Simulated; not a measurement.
Consider CsCaH3 in the cubic perovskite structure (space group Pm-3m, No. 221; a = 4.541 Å; a cell from a computed database, its experimental status unchecked). Axes: x, y, z lie along the cube axes.

Perturbation: uniaxial stress, 3 GPa compression along z; all other stress components relax to zero.

Levels (PAW): PBEsol (420 eV, without spin-orbit coupling); r2SCAN (500 eV, spin-orbit coupling left out).

The geometry is relaxed with PBEsol.

- PBEsol band gap = 2.77 eV
- PBEsol gap character = direct at R, which is (0, ½, ½) in the compressed, tetragonal cell (P4/mmm) and an M point of the cubic one
- PBEsol width of the top valence band = 0.93 eV

### Question
How does going to r2SCAN change the band gap, gap character and width of the top valence band?

### Answer
The band gap grows by 0.715 eV, from 2.77 eV to 3.48 eV; the gap character is still direct at R; the width of the top valence band shrinks by 0.03 eV (0.93 eV → 0.90 eV).

Single points use the geometry relaxed with PBEsol. Load acts through the strain it causes; cell and atoms are relaxed under it. Beyond what the load breaks, stability against distortions was not tested. Many cubic perovskites are stable only at high temperature; tilts and polar distortions were not tested. Labels are those of the standard path for the compressed cell's space group, P4/mmm.
